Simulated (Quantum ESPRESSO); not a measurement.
Short convergence ladders for the (001) slab of NaCl (cut from a parent of space group no. 225; 4 atoms in the cell)

```yaml
crystal:
  lattice:
    - [4.00005, 0.00000, 0.00000]
    - [-4.00005, 4.00005, 0.00000]
    - [0.00000, 0.00000, 16.82850]
  atoms:
    - { symbol: Cl, position: [0.00000, 0.50000, 0.58404] }
    - { symbol: Cl, position: [0.00000, 0.00000, 0.41596] }
    - { symbol: Na, position: [0.00000, 0.00000, 0.58404] }
    - { symbol: Na, position: [0.00000, 0.50000, 0.41596] }
```

Base method: PBE, GBRV 1.5 ultrasoft (PBE) pseudopotentials (plane waves; Quantum ESPRESSO).

Base settings: ecutwfc = 40 Ry; ecutrho = 200 Ry; occupations = smearing; smearing = fd; degauss = 0.000734986 Ry; mixing_mode = local-TF; potentials = {Cl: cl_pbe_v1.4.uspp.F.UPF, Na: na_pbe_v1.5.uspp.F.UPF}; K_POINTS = automatic 4 4 1 0 0 0; conv_thr = 1e-10 Ry; mixing_beta = 0.3.

The count of work is k-points × plane waves × bands × iterations; it is no time. Core times come from one kind of shared machine, to one figure; runs under 30 s give none.

**The vacuum**

The slab is two layers thick. At 3.0 Å its images nearly rejoin into the bulk crystal, for which the single k-point along the normal is too coarse, so that row's energy mixes the slabs' interaction with a mesh error.

The mesh stays at the base's, so the ladder's end is converged at best in this setting alone.

Only quantities that move along the ladder and can be compared are tabulated.

| vacuum between outermost atoms (Å) | free energy less the last step's (meV/atom) | largest difference of a force vector from the last step's (eV/Å) | gap on the mesh (eV) | count of work / last |
|---|---|---|---|---|
| 3.0 | -38.90 | 0.223 | 4.936 | 0.096 |
| 5.0 | -4.02 | 0.021 | 4.519 | 0.15 |
| 14.0 | 0.00 | 0.000 | 4.876 | 0.36 |
| 30.0 | 0.00 | 0.000 | 4.881 | 1.0 |

Smallest vacuum between outermost atoms (Å) that holds the free energy within 2 meV/atom of the last step, with all finer ones: 14.0, at 0.36 of the last step's count of work; the step before is off by 4.0 meV/atom.

Smallest vacuum between outermost atoms (Å) that holds the forces within 0.01 eV/Å of the last step, with all finer ones: 14.0, at 0.36 of the last step's count of work; the step before is off by 0.021 eV/Å.

Smallest vacuum between outermost atoms (Å) that holds the gap on the mesh within 0.02 eV of the last step, with all finer ones: 14.0, at 0.36 of the last step's count of work; the step before is off by 0.36 eV.

**The plane-wave cutoff**

Moved along: ecutrho.

The mesh stays at the base's, so the ladder's end is converged at best in this setting alone.

Only quantities that move along the ladder and can be compared are tabulated.

| ecutwfc | free energy less the last step's (meV/atom) | largest difference of a force vector from the last step's (eV/Å) | gap on the mesh (eV) | count of work / last | core time / last (rough) |
|---|---|---|---|---|---|
| 20 Ry | 2614.78 | 0.033 | 4.802 | 0.12 | – |
| 28 Ry | 139.85 | 0.003 | 4.869 | 0.20 | 0.1 |
| 40 Ry | 3.58 | 0.000 | 4.876 | 0.32 | 0.4 |
| 80 Ry | 0.00 | 0.000 | 4.872 | 1.0 | 1 |

Coarsest ecutwfc that holds the free energy within 5 meV/atom: not settled: the last two steps still differ by 3.6 meV/atom, over half the tolerance, so the ladder does not show it.

Coarsest ecutwfc that holds the forces within 0.02 eV/Å of the last step, with all finer ones: 28 Ry, at 0.20 of the last step's count of work and about 0.1 of the last step's time; the step before is off by 0.033 eV/Å.

Coarsest ecutwfc that holds the gap on the mesh within 0.02 eV of the last step, with all finer ones: 28 Ry, at 0.20 of the last step's count of work and about 0.1 of the last step's time; the step before is off by 0.070 eV.

On the base run: the starting cell has typed, rounded lattice constants, without a prior relaxation at this level. The slab is cut from that crystal, and its faces are unrelaxed. Its lattice was rescaled by up to half a per cent. Spin polarisation is off, which suits this closed-shell ionic slab with non-polar faces; a gap of a slab can lie between surface states.
